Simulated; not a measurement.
## SiO2: alloy series

The parent structure is SiO2 in the rutile structure (space group P4_2/mnm, No. 136; a = 4.236 Å, c = 2.690 Å).

The other end (x = 1) is SiC₂ in the rutile structure (space group P4_2/mnm, No. 136; a hypothetical phase, not in the database extracts checked): 10.15 Å³/atom, gap zero; this end may not be an ambient phase.

C replaces a fraction x of O; each row is one arrangement (x, atoms in the cell, starting space group or random), fully relaxed.

Level of theory: PBE, PAW, 420 eV (spin-orbit coupling left out), earlier PAW set.

Notes on the quantities. mixing energy: to 0.01 eV only: unlike meshes or grids; against an end that may be hypothetical.

```json
[
 {"case": "base", "volume per atom": "8.04 Å³", "mixing energy": "–"},
 {"case": "x(C) = 0.25, 12 atoms, C2/m", "volume per atom": "8.33 Å³", "mixing energy": "+0.02 eV/atom"},
 {"case": "x(C) = 0.25, 12 atoms, Cmmm", "volume per atom": "8.81 Å³", "mixing energy": "+0.23 eV/atom"},
 {"case": "x(C) = 0.375, 12 atoms, Pm (arrangement A)", "volume per atom": "8.52 Å³", "mixing energy": "-0.10 eV/atom"},
 {"case": "x(C) = 0.375, 12 atoms, Pm (arrangement B)", "volume per atom": "9.61 Å³", "mixing energy": "-0.27 eV/atom"},
 {"case": "x(C) = 0.5, 12 atoms, Pmm2", "volume per atom": "10.63 Å³", "mixing energy": "+0.04 eV/atom"}
]
```

The magnetic state is the one reached from the starting moments; the real material's order can differ, and small cells can't hold many antiferromagnetic ones. Each cell is one ordered arrangement of few atoms, which overstates ordering effects compared with a random alloy. Whether these cells are dynamically stable was not tested. Spin-polarised in the final run: SiCO; the other runs are not. Under x(C) = 0.5, 12 atoms, Pmm2 the cell changed shape so far that it is another structure. Other cells rebonded too: in the C2/m cell the C atoms pair up (C–C 1.40 Å), and in arrangement B of x(C) = 0.375 some Si keep only three to five near neighbours instead of rutile's six. Their mixing energies include this rebonding, and a negative one doesn't show that the compound is stable against other phases. A zero or small gap of Si2CO3 and Si4C3O5 can be the functional's error rather than a property of the material.
